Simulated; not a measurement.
## Response to strain in MoSi2

Base system: MoSi₂ (space group I4/mmm, No. 139; relaxed with 0.1 eV smearing).

```
CELL_PARAMETERS angstrom
     -1.60843     1.60843     3.93738
      1.60843    -1.60843     3.93738
      1.60843     1.60843    -3.93738
ATOMIC_POSITIONS crystal
  Mo 0.00000 0.00000 0.00000
  Si 0.33507 0.33507 0.00000
  Si 0.66493 0.66493 0.00000
```

Cartesian axes are those of the cell as printed.

Strains are applied to the cell and any free atomic positions relax; under biaxial strain the out-of-plane vector relaxes too.

Method: DFT with PBE, PAW potentials and a 420 eV plane-wave cutoff, no spin-orbit coupling, earlier PAW set.

Notes on the quantities. energy relative to the base: free energy F; pressure: mean of the normal stresses, compression positive.

```csv
variant,energy relative to the base,space group,pressure
base,0 meV/atom,I4/mmm (No. 139),0.0 GPa
"biaxial strain +0.84 %, plane normal [001], relaxed out of plane",+2.8 meV/atom,I4/mmm (No. 139),-2.5 GPa
"biaxial strain +3.64 %, plane normal [001], relaxed out of plane",___,I4/mmm (No. 139),-9.7 GPa
uniaxial strain ε_xx = +0.47 %,+0.4 meV/atom,Immm (No. 71),-0.9 GPa
uniaxial strain ε_xx = +1.91 %,___,Immm (No. 71),___
uniaxial strain ε_xx = +5.48 %,+45 meV/atom,Immm (No. 71),-9.1 GPa
```

Question: Fill in the withheld entries from the trend.

Answer: 
- biaxial strain +3.64 %, plane normal [001], relaxed out of plane, energy relative to the base: +48 meV/atom
- uniaxial strain ε_xx = +1.91 %, energy relative to the base: +5.8 meV/atom
- uniaxial strain ε_xx = +1.91 %, pressure: -3.5 GPa

Stability against distortions was not tested. The final runs are not spin-polarised.
